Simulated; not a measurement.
Consider SrTe in the rock salt structure (space group Fm-3m, No. 225; a = 6.607 Å).

Levels (PAW): PBEsol (420 eV, without spin-orbit coupling); r2SCAN (500 eV, spin-orbit coupling left out); HSE06 (420 eV, without spin-orbit coupling).

At the geometry relaxed with PBEsol, these levels gave the following band gaps, in shuffled order: (a) 1.57 eV, (b) 2.06 eV, (c) 2.37 eV.

**Question.** Match each gap to its level.

**Answer.** (a) PBEsol; (b) r2SCAN; (c) HSE06.

Single points use the geometry relaxed with PBEsol. The hybrid gap comes from the SCF mesh plus the semilocal run's edge points and a few special points and is an upper bound. With Te present, leaving out spin-orbit coupling can change the band edges. Whether these cells are dynamically stable was not tested.
